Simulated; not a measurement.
**A computed series for Mg2Sn: response to strain**

The parent structure is Mg$_{2}$Sn (space group Fm-3m, No. 225; a = 6.818 Å; relaxed with 0.1 eV smearing). Axes: x, y, z lie along the cube axes.

Strains are applied to the cell and any free atomic positions relax; under biaxial strain the out-of-plane vector relaxes too.

The values are results of PBE (PAW, no spin-orbit coupling), not measurements.

Candidates:
(a) biaxial strain +0.83 %, plane normal [111], relaxed out of plane
(b) biaxial strain −0.42 %, plane normal [111], relaxed out of plane
(c) biaxial strain −1.25 %, plane normal [111], relaxed out of plane

Task: Order them by out-of-plane strain, lowest first.

Result: (a) biaxial strain +0.83 %, plane normal [111], relaxed out of plane (-0.43 %), (b) biaxial strain −0.42 %, plane normal [111], relaxed out of plane (+0.23 %), (c) biaxial strain −1.25 %, plane normal [111], relaxed out of plane (+0.66 %)

Stability against distortions was not tested.
